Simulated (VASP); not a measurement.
**Au: transverse stress against strain**

Au (fcc, Fm-3m, 17.927 Å³/atom and stress up to 0.16 GPa in the relaxed cell, cube axes along x, y and z) under an equal strain ε along x and y, with z held. PBE in VASP (plane waves, PAW), 480 eV, 18×18×18 Γ-centred mesh, Methfessel-Paxton smearing 0.10 eV. Against the start cell, which lies near the measured one, the relaxed cell differs by 5.6 % in volume; the values below rest on it. Stress is positive for a compressed cell.

Here s stands for strain and y for stress zz.

| strain (%) | stress zz (GPa) |
|---|---|
| -1.50 | 4.55 |
| -1.00 | 2.98 |
| -0.50 | 1.53 |
| 0.00 | 0.16 |
| 0.50 | -1.12 |
| 1.00 | -2.33 |
| 1.50 | -3.48 |
| 3.00 | ? |

Fit y of the 7 rows that show it with a straight line. Means: s 0, y 0.327. About the means, the sum of products is -18.680 and the sum of squares of s is 7.0000; the slope is their ratio. Least squares gives y = 0.327 - 2.6686·s. Residuals (row less fit): 0.220, -0.016, -0.131, -0.167, -0.113, 0.012, 0.196; standard error 0.170 (degrees of freedom: 5). The slope gives the elastic constant 2C12 = about 270 GPa.

### Question
Estimate the missing y (s = 3.00); what did the run itself give?

### Answer
y = 0.327 - 2.6686 × 3.0 = -7.679 GPa. The calculation gives -6.53 GPa, 1.149 GPa above the prediction (10.4 % of the range of y in the table with this row included). The row lies outside the fitted rows, so this is an extrapolation. From the scatter of the fitted rows alone, a prediction at this place has a standard error of 0.265 GPa, so the miss is 4.3 times that.

A polynomial of degree 2 through the 12 other runs of the series gives -6.45 there, so most of the miss is curvature that the fit leaves out. In a metal these values are sensitive to mesh and smearing; energies are taken to zero smearing, stresses follow the free energy. Spin-orbit coupling is left out, which can shift these values for the heavy elements here. Rows are the converged runs of the series near zero and its far end; series whose fitted rows scatter by over a few per cent of the range, as at a crossing or softening among them, aren't shown in this form, nor equations of state whose B0' disagrees with the runs' pressures. Most that stay on the fit to the last digits aren't either.
